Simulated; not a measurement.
```xyz
16
Lattice="0.0715 6.1952 6.1439 6.1908 0.0701 6.1409 6.3245 6.3178 -0.0899" Properties=species:S:1:pos:R:3 pbc="T T T"
Sn     1.1670     1.1593     0.8124
Si     2.9846     2.9801    -0.3614
Sn     2.7780    -0.1712     3.0126
Sn     6.1421     3.0277     2.8235
Sn    -0.1704     2.7808     3.0113
Sn     3.0347     6.1391     2.8253
Sn     2.8167     2.8157     5.9915
Sn     6.1395     6.1364     5.8439
Sn     2.9708     2.9734     2.8402
Sn     4.7881     4.7810     0.7623
Sn     4.9004     1.0203     4.7919
Si     7.7195     4.4673     4.4249
Sn     1.0195     4.9019     4.8009
Si     4.4731     7.7188     4.4268
Sn     4.5048     4.5118     7.4858
Si     7.6366     7.6332     7.4388
```

Values marked by level come from PBE (plane waves to 420 eV, PAW); PBE with spin-orbit coupling (plane waves to 420 eV, PAW). Geometries and values that name no level are of the first. Values not marked SOC have no spin–orbit coupling. Its k-point mesh 4×4×4, Fermi–Dirac width 0.01 eV.

**Question.** Give the composition and order of this alloy cell, and its volume, bond lengths and gap.

**Answer.** A 16-atom cell of (Si,Sn) started in the diamond structure, site fractions Si 0.250, Sn 0.750, short-range order 0.00 among the nearest mixed sites of the first mixed sublattice (0 is random, a negative value favours unlike neighbours), space group P1 at the end.
| Quantity | Value |
|---|---|
| volume per atom | 29.93 Å³ |
| Sn–Sn bonds (within 1.22 times the sum of covalent radii) | 3.109 Å on average, from 2.796 to 3.372 (28) |
| Si–Sn bonds (within 1.22 times the sum of covalent radii) | 2.680 Å on average, from 2.623 to 2.828 (12) |
| Si–Si bonds (within 1.22 times the sum of covalent radii) | 2.442 Å on average, from 2.442 to 2.443 (2) |
| check of the structure type | not passed: over a tenth of the atoms count other neighbours than the ideal type within 1.2 times their shortest bond (scaled by covalent radii), so no mixing enthalpy is given |
| PBE gap over the mesh and listed points off it | closed or nearly so |
| PBE+SOC gap over the mesh and listed points off it | closed or nearly so |
